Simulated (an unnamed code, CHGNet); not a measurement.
For WCl6 (R-3, No. 148), the machine-learned potential CHGNet-r²SCAN (trained on r²SCAN data) gives:

* **equilibrium lattice constant a**: 6.302 Å
* **c axis length**: 17.518 Å

What does r²SCAN+rVV10 in the unnamed code (PAW) give for the same quantities?


- lattice constant a: 6.056 Å (decreases by 3.9 %)
- lattice parameter c: 16.628 Å (falls by 5.1 %)

Changes are worked out from the printed values.

Unless a cell is named, each level is at its own relaxed cell (CHGNet-r²SCAN 28.69, r²SCAN+rVV10 25.15 Å³/atom).

Levels without +SOC leave out spin–orbit coupling, which shifts energies and cells of such heavy elements.

The unnamed code's density-functional and Hartree–Fock values are scalar-relativistic unless marked +SOC, with PAW data made under PBE.

The unnamed code is a quantum-chemistry and plane-wave program.
